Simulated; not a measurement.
The reference is BaF2 (space group P6_3/mmc, No. 194; a = 4.358 Å, c = 5.996 Å; a cell from a computed database, its experimental status unchecked). Axes: x lies along a and z along c of the hexagonal cell.

One thing is altered: strain tensor (xx, yy, zz, yz, xz, xy) = (−0.36, −0.23, +0.20, +0.39, +1.24, +0.69) %; the atoms relax in the strained cell.

Levels (PAW): PBEsol (420 eV, no spin-orbit coupling); r2SCAN (500 eV, no spin-orbit coupling); HSE06 (420 eV, without spin-orbit coupling).

One geometry, relaxed with PBEsol, under each level:

```csv
level,band gap,lowest conduction level above the VBM at special points,pressure
PBEsol,6.04 eV,Γ 6.30 eV; U₂ 7.13 eV; Z 7.15 eV; X 7.16 eV,4.7 kbar
r2SCAN,6.83 eV,Γ 7.32 eV; U₂ 7.94 eV; Z 7.97 eV; X 7.97 eV,24.8 kbar
HSE06,8.18 eV,Γ 8.53 eV; U₂ 9.30 eV; Z 9.33 eV,–
```

Single points use the geometry relaxed with PBEsol. Their cutoffs differ, which shifts pressures a little. HSE06 gaps are upper bounds (no full band path). No phonon test of stability was made. k-point labels follow each cell's own Brillouin zone.
